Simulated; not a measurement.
Defect migration in rutile SnO2: interstitial Na, charge state +1. All values below come from PBE, PAW (plane waves to 420 eV).

72-site cell at the relaxed PBE lattice, one k-point at (0.250, 0.250, 0.250), smearing 0.01 eV, spin-restricted, no finite-size correction. Static, classical nuclei. The charge state is imposed; whether it is stable for some Fermi level was not computed. Sites that were not tried may lie lower.

Barriers: single points on a 2×2×2 k-point mesh shifted by half a step at the bands' geometries.

Relaxed starting cell (atoms counted from 1):

```
CELL_PARAMETERS angstrom
      9.65485     0.00000     0.00000
      0.00000     9.65485     0.00000
      0.00000     0.00000     9.71526
ATOMIC_POSITIONS crystal
  Sn 0.99379 0.02439 0.99992
  Sn 0.00181 0.99745 0.33278
  Sn 0.00178 0.99746 0.66705
  Sn 0.00626 0.47623 0.99990
  Sn 0.99826 0.50318 0.33276
  Sn 0.99824 0.50315 0.66704
  Sn 0.50128 0.00054 0.99991
  Sn 0.49839 0.00186 0.33491
  Sn 0.49839 0.00187 0.66491
  Sn 0.49878 0.50008 0.99991
  Sn 0.50165 0.49877 0.33490
  Sn 0.50165 0.49875 0.66491
  Sn 0.25478 0.25008 0.16884
  Sn 0.24686 0.25041 0.49990
  Sn 0.25479 0.25008 0.83097
  Sn 0.25793 0.74959 0.16785
  Sn 0.24931 0.74816 0.49992
  Sn 0.25795 0.74955 0.83198
  Sn 0.74526 0.25053 0.16883
  Sn 0.75318 0.25021 0.49989
  Sn 0.74528 0.25053 0.83097
  Sn 0.74212 0.75109 0.16784
  Sn 0.75074 0.75246 0.49991
  Sn 0.74209 0.75103 0.83197
  O  0.15411 0.16105 0.99991
  O  0.15646 0.14893 0.33251
  O  0.15645 0.14894 0.66731
  O  0.17663 0.63168 0.99994
  O  0.15457 0.65316 0.33095
  O  0.15459 0.65310 0.66889
  O  0.65417 0.15162 0.99990
  O  0.65365 0.15264 0.33492
  O  0.65365 0.15263 0.66488
  O  0.65345 0.65182 0.99992
  O  0.65643 0.65059 0.33474
  O  0.65642 0.65058 0.66506
  O  0.09599 0.39671 0.17204
  O  0.09385 0.40392 0.49990
  O  0.09606 0.39676 0.82776
  O  0.09069 0.90020 0.15795
  O  0.09427 0.89900 0.49993
  O  0.09064 0.90008 0.84185
  O  0.59504 0.40244 0.16605
  O  0.59730 0.40168 0.49990
  O  0.59505 0.40244 0.83376
  O  0.58923 0.90102 0.16920
  O  0.59526 0.90269 0.49992
  O  0.58930 0.90107 0.83062
  O  0.40503 0.09819 0.16605
  O  0.40273 0.09894 0.49990
  O  0.40499 0.09816 0.83377
  O  0.41075 0.59957 0.16919
  O  0.40479 0.59795 0.49990
  O  0.41082 0.59959 0.83062
  O  0.90400 0.10385 0.17206
  O  0.90618 0.09669 0.49991
  O  0.90406 0.10391 0.82778
  O  0.90944 0.60056 0.15797
  O  0.90578 0.60162 0.49990
  O  0.90934 0.60041 0.84186
  O  0.34589 0.34898 0.99990
  O  0.34636 0.34802 0.33492
  O  0.34640 0.34799 0.66488
  O  0.34662 0.84877 0.99990
  O  0.34362 0.85004 0.33476
  O  0.34363 0.85003 0.66508
  O  0.84593 0.33958 0.99990
  O  0.84361 0.35169 0.33249
  O  0.84361 0.35166 0.66728
  O  0.82341 0.86896 0.99989
  O  0.84546 0.84753 0.33094
  O  0.84549 0.84745 0.66888
  Na 0.00000 0.75030 0.99985
```
Cell charge +1.

End state 1 differs by these moves (Å; atoms that move under 0.08 Å are left out):

```
atom  element     Δx     Δy     Δz
----  -------  -----  -----  -----
1          Sn   0.07  -0.16   0.02
3          Sn  -0.01   0.10  -0.01
4          Sn  -0.07   0.16   0.02
6          Sn   0.01  -0.10  -0.01
16         Sn  -0.10  -0.01  -0.01
18         Sn   0.16   0.07   0.02
22         Sn   0.10   0.01  -0.01
24         Sn  -0.16  -0.07   0.02
27          O  -0.06   0.12  -0.03
28          O  -0.26   0.27  -0.08
30          O  -0.05   0.06   0.07
34          O  -0.07   0.02   0.06
36          O  -0.10   0.04  -0.03
37          O   0.04   0.10  -0.03
39          O   0.02   0.07   0.06
40          O   0.06   0.05   0.07
42          O   0.27   0.26  -0.08
46          O   0.12   0.06  -0.03
52          O  -0.12  -0.05  -0.03
55          O  -0.04  -0.10  -0.03
57          O  -0.02  -0.07   0.06
58          O  -0.06  -0.05   0.07
60          O  -0.27  -0.26  -0.08
64          O   0.07  -0.02   0.06
66          O   0.10  -0.04  -0.03
69          O   0.05  -0.12  -0.03
70          O   0.26  -0.27  -0.08
72          O   0.05  -0.06   0.07
73         Na   0.00   0.00  -1.61
```

Task: What forward and backward barriers to end state 1 does PBE, PAW give?

Result: forward 0.22 eV, backward 0.22 eV; at the saddle point atom 73 has neighbours 4 O at 2.08 Å. The saddle point's order was not checked, and it lies on a symmetry element of the cell, where a band can be held.

End state 2 differs by these moves (Å; atoms that move under 0.08 Å are left out):

```json
[
 {"atom": "1", "element": "Sn", "Δx": "-0.17", "Δy": "-0.17", "Δz": "0.00"},
 {"atom": "4", "element": "Sn", "Δx": "-0.06", "Δy": "0.22", "Δz": "0.00"},
 {"atom": "7", "element": "Sn", "Δx": "0.22", "Δy": "-0.06", "Δz": "0.00"},
 {"atom": "13", "element": "Sn", "Δx": "-0.06", "Δy": "0.08", "Δz": "-0.01"},
 {"atom": "15", "element": "Sn", "Δx": "-0.06", "Δy": "0.08", "Δz": "0.01"},
 {"atom": "16", "element": "Sn", "Δx": "-0.07", "Δy": "-0.07", "Δz": "0.00"},
 {"atom": "18", "element": "Sn", "Δx": "-0.07", "Δy": "-0.07", "Δz": "0.00"},
 {"atom": "22", "element": "Sn", "Δx": "0.08", "Δy": "-0.06", "Δz": "0.01"},
 {"atom": "24", "element": "Sn", "Δx": "0.08", "Δy": "-0.06", "Δz": "-0.01"},
 {"atom": "25", "element": "O", "Δx": "-0.22", "Δy": "0.15", "Δz": "0.00"},
 {"atom": "28", "element": "O", "Δx": "-0.24", "Δy": "0.21", "Δz": "0.00"},
 {"atom": "37", "element": "O", "Δx": "0.03", "Δy": "0.14", "Δz": "-0.03"},
 {"atom": "39", "element": "O", "Δx": "0.03", "Δy": "0.14", "Δz": "0.03"},
 {"atom": "40", "element": "O", "Δx": "0.09", "Δy": "0.09", "Δz": "0.00"},
 {"atom": "41", "element": "O", "Δx": "0.07", "Δy": "0.07", "Δz": "0.00"},
 {"atom": "42", "element": "O", "Δx": "0.09", "Δy": "0.09", "Δz": "0.00"},
 {"atom": "46", "element": "O", "Δx": "0.14", "Δy": "0.03", "Δz": "0.03"},
 {"atom": "48", "element": "O", "Δx": "0.14", "Δy": "0.03", "Δz": "-0.03"},
 {"atom": "49", "element": "O", "Δx": "-0.05", "Δy": "-0.07", "Δz": "-0.08"},
 {"atom": "51", "element": "O", "Δx": "-0.05", "Δy": "-0.07", "Δz": "0.08"},
 {"atom": "52", "element": "O", "Δx": "-0.10", "Δy": "-0.10", "Δz": "0.00"},
 {"atom": "54", "element": "O", "Δx": "-0.10", "Δy": "-0.10", "Δz": "0.00"},
 {"atom": "55", "element": "O", "Δx": "-0.07", "Δy": "-0.07", "Δz": "0.00"},
 {"atom": "57", "element": "O", "Δx": "-0.08", "Δy": "-0.08", "Δz": "0.00"},
 {"atom": "58", "element": "O", "Δx": "-0.07", "Δy": "-0.05", "Δz": "0.08"},
 {"atom": "60", "element": "O", "Δx": "-0.07", "Δy": "-0.05", "Δz": "-0.08"},
 {"atom": "64", "element": "O", "Δx": "0.21", "Δy": "-0.24", "Δz": "0.00"},
 {"atom": "70", "element": "O", "Δx": "0.15", "Δy": "-0.22", "Δz": "0.00"},
 {"atom": "73", "element": "Na", "Δx": "2.41", "Δy": "2.41", "Δz": "0.00"}
]
```

Task: What forward and backward barriers to end state 2 does PBE, PAW give?

Result: forward 2.73 eV, backward 2.73 eV; at the saddle point atom 73 has neighbours 2 O at 1.97, 2 O at 2.35, 2 O at 2.43; Sn at 2.55 Å. The saddle point's order was not checked, and it lies on a symmetry element of the cell, where a band can be held.
